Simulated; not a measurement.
Worked example: self-consistent single point of BAs (P6_3mc, 4 atoms in the cell) in the unnamed code.

Computed with PBE0, default PAW files made with PBE (plane waves; the unnamed code).

```xyz
4
Lattice="3.3909 0.0000 0.0000 -1.6955 2.9366 0.0000 0.0000 0.0000 5.6095" Properties=species:S:1:pos:R:3 pbc="T T T"
B      0.0000     1.9578     2.1018
B      1.6955     0.9789     4.9066
As     0.0000     1.9578     0.0018
As     1.6955     0.9789     2.8066
```

Reference input (self-consistent single point, DFT, HSE06, plane waves, default PAW files made with PBE): basis.ecutwfc = 420 eV; kpoints.mp_grid.grid = 6 6 3; hamiltonian.xc = hse06; hamiltonian.pseudopotentials = {kind: paw} (the program's default PAW files); scf.occupations.method = gaussian; scf.occupations.width = 0.01 eV. This run's input differs from it in these lines:

Unnamed-code input:
```diff
@@ -15,3 +15,3 @@
 hamiltonian:
-  xc: hse06
+  xc: pbe0
   pseudopotentials: { kind: paw }
```

Output (repeated stretches shortened):

```
   [... inner SCF lines left out ...]
SCF 1 stopped early in 3 iterations: F = -10024.142387 eV  dr2 = 3.40e-5
Functional: x = 0.75 pbe(κ = 0.804, μ = 0.2195149727645171) + 0.25 exact, c = pbe(β = 0.06672455060314922)
Exchange kernel: α = 0.2500, full range, Wigner–Seitz truncation, v(0) = 11399.1406 eV·Å³, q-mesh 6×6×3, nearest image of the exchange supercell L = 16.83 Å, …
SCF 2 stopped early in 7 iterations: F = -10026.937031 eV  dr2 = 7.12e-7
hybrid outer 1: dexx = +1.366e-2 eV, tail = 1.23e-4 eV
Exchange kernel: α = 0.2500, full range, Wigner–Seitz truncation, v(0) = 11399.1406 eV·Å³, q-mesh 6×6×3, nearest image of the exchange supercell L = 16.83 Å, …
SCF 3 converged in 5 iterations: F = -10026.937498 eV  dr2 = 7.74e-10
hybrid outer 2: dexx = +1.340e-6 eV, tail = 5.32e-8 eV, Δε = 2.04e-3 eV (about 8.89e-5 eV left of the loop's levels), ΔF = 3.91e-4 eV/Å (tail 2.30e-4)
hybrid SCF converged: 2 outer / 12 inner (+3 warm-up), last move |dexx| = 1.34e-6 eV, tail = 5.32e-8 eV
Stability not checked (fock_operator)
Free energy (F): -10026.937498 eV
Frozen-core exchange: fock
Internal energy: -10026.937498 eV  (E = F + TS)
E sigma→0 (E₀):  -10026.937498 eV
Fermi energy:    11.504731 eV
--- Forces (eV/Å), atoms counted from 1 ---
  atom   1  B     -0.00000000    -0.00000000     0.01333375
  atom   2  B      0.00000000     0.00000000     0.01333375
  atom   3  As    -0.00000000     0.00000000    -0.01331573
  atom   4  As     0.00000000    -0.00000000    -0.01331573
--- Stress (GPa, compression-positive) ---
       -4.029561      -0.000000       0.000000
        0.000000      -4.029561       0.000000
        0.000000       0.000000      -4.138968
  P = ⅓ Tr σ = -4.0660 GPa (-40.660 kbar)
  The stress holds the Pulay correction. Without it, at fixed plane waves, as pw.x and ABINIT print it: P = -4.1609 GPa
```

The run converged, with 15 iterations in all over 3 SCF loops. Against the reference run the pressure goes from -3.95 to -4.07 GPa, the largest force hardly changes (0.016 to 0.013 eV/Å) and the gap on the mesh goes from 1.798 to 2.487 eV.

The starting cell comes from a database of computed structures (which also holds hypothetical and non-ambient phases and stackings), without a prior relaxation at this level. With a pressure of about -4 GPa the cell is away from its equilibrium volume at this level. The unnamed code's pressure includes its estimate of the finite-basis (Pulay) stress.

Cost on one core of a shared machine: roughly 30 s.
